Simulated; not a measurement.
**A computed series for CsPbBr3: response to strain**

The reference is CsPbBr3 in the cubic perovskite structure (space group Pm-3m, No. 221; a = 5.8721 Å). Axes: x, y, z lie along the cube axes.

Strains are applied to the cell and any free atomic positions relax.

Levels (PAW): PBEsol (420 eV, no spin-orbit coupling); r2SCAN (500 eV, scalar-relativistic without spin-orbit coupling); HSE06 (420 eV, scalar-relativistic without spin-orbit coupling).

Band gaps by level, all at the geometries relaxed with PBEsol:

| case | PBEsol | r2SCAN | HSE06 |
|---|---|---|---|
| base | 1.43 eV | 1.89 eV | 2.11 eV |
| isotropic strain −4.86 % | 0.68 eV | 1.09 eV | 1.25 eV |
| uniaxial strain ε_xx = +4.18 % | 1.41 eV | 1.87 eV | 2.11 eV |
| tensor shear ε_yz = +0.86 % | 1.40 eV | 1.86 eV | 2.08 eV |

Single points use the geometry relaxed with PBEsol. The hybrid gap comes from the SCF mesh plus the semilocal run's edge points and a few special points and is an upper bound. With Pb present, leaving out spin-orbit coupling can change the band edges. Stability against distortions was not tested. Many cubic perovskites are stable only at high temperature; tilts and polar distortions were not tested. This is not the structure that CsPbBr3 has at room temperature and ambient pressure.
